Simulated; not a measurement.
**CdTe, response to strain**

Base system: CdTe in the rock salt structure (space group Fm-3m, No. 225; a = 6.000 Å; relaxed with 0.1 eV smearing). Axes: x, y, z lie along the cube axes.

Strains are applied to the cell and any free atomic positions relax; under biaxial strain the out-of-plane vector relaxes too.

All numbers come from PBEsol, PAW, 420 eV (spin-orbit coupling left out).

Notes on the quantities. energy relative to the base: free energy F; pressure: mean of the normal stresses, compression positive.

```json
[
 {"case": "base", "energy relative to the base": "0 meV/atom", "pressure": "0.0 GPa", "shortest interatomic distance": "3.000 Å"},
 {"case": "biaxial strain −0.66 %, plane normal [001], relaxed out of plane", "energy relative to the base": "+0.9 meV/atom", "pressure": "0.5 GPa", "shortest interatomic distance": "2.980 Å"},
 {"case": "biaxial strain −0.26 %, plane normal [001], relaxed out of plane", "energy relative to the base": "+0.1 meV/atom", "pressure": "0.2 GPa", "shortest interatomic distance": "2.992 Å"},
 {"case": "biaxial strain −1.78 %, plane normal [111], relaxed out of plane", "energy relative to the base": "+4.0 meV/atom", "pressure": "0.9 GPa", "shortest interatomic distance": "2.986 Å"},
 {"case": "biaxial strain −0.86 %, plane normal [111], relaxed out of plane", "energy relative to the base": "+0.9 meV/atom", "pressure": "?", "shortest interatomic distance": "2.993 Å"},
 {"case": "biaxial strain +4.83 %, plane normal [111], relaxed out of plane", "energy relative to the base": "+27 meV/atom", "pressure": "?", "shortest interatomic distance": "3.049 Å"},
 {"case": "isotropic strain −1.43 %", "energy relative to the base": "+9.2 meV/atom", "pressure": "2.7 GPa", "shortest interatomic distance": "2.957 Å"},
 {"case": "uniaxial strain ε_zz = −4.66 %", "energy relative to the base": "+23 meV/atom", "pressure": "3.3 GPa", "shortest interatomic distance": "2.860 Å"},
 {"case": "tensor shear ε_yz = −1.48 %", "energy relative to the base": "+1.3 meV/atom", "pressure": "0.0 GPa", "shortest interatomic distance": "3.000 Å"},
 {"case": "tensor shear ε_xy = −0.68 %", "energy relative to the base": "+0.3 meV/atom", "pressure": "0.0 GPa", "shortest interatomic distance": "3.000 Å"}
]
```

Q: Some entries are withheld; estimate them.

A: 
- biaxial strain −0.86 %, plane normal [111], relaxed out of plane, pressure: 0.4 GPa
- biaxial strain +4.83 %, plane normal [111], relaxed out of plane, pressure: -2.2 GPa

No phonon test of stability was made. The final runs are not spin-polarised. This is not the structure that CdTe has at room temperature and ambient pressure.
